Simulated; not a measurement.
LiTaO3 with two functionals, biaxial strain +2.44 %, plane normal [001], relaxed out of plane

Base system: LiTaO3 (space group R3c, No. 161).

```
LiTaO3
1.0
    2.59590     1.49875     4.64067
   -2.59590     1.49875     4.64067
    0.00000    -2.99749     4.64067
Li Ta O
2 2 6
Direct
  0.70567   0.70567   0.70567
  0.20567   0.20567   0.20567
  0.98777   0.98777   0.98777
  0.48777   0.48777   0.48777
  0.62568   0.86923   0.26136
  0.86923   0.26136   0.62568
  0.26136   0.62568   0.86923
  0.76136   0.36923   0.12568
  0.36923   0.12568   0.76136
  0.12568   0.76136   0.36923
```

Cartesian axes are those of the cell as printed.

(Cell as relaxed with PBE.)

Levels (PAW): PBE (420 eV, no spin-orbit coupling); r2SCAN (500 eV, no SOC).

Each level relaxes its own structure.

```csv
base,PBE,r2SCAN
volume per atom,10.83 Å³,10.51 Å³
lattice parameter a,5.192 Å,5.137 Å
```

It is then changed as follows: tensile biaxial strain of 2.44 % in the plane normal to [001], as in epitaxy on a mismatched substrate; the out-of-plane cell vector and the atoms relax.

```csv
quantity,PBE,r2SCAN
mean in-plane stress (compression positive),-4.9 GPa,?
energy relative to the base (free energy F),+8.5 meV/atom,?
ratio −ε⊥/ε∥,0.53,?
```

Q: Given the PBE results, estimate those of r2SCAN.

A: 
- mean in-plane stress (compression positive), r2SCAN: -5.4 GPa
- energy relative to the base (free energy F), r2SCAN: +9.0 meV/atom
- ratio −ε⊥/ε∥, r2SCAN: 0.56

PBE's in-plane stress lies 0.5 GPa above r2SCAN's; PBE's energy relative to the base lies 0.5 meV/atom below r2SCAN's. Neither level is exact; r2SCAN is the comparison here, not a measurement.

No phonon test of stability was made.
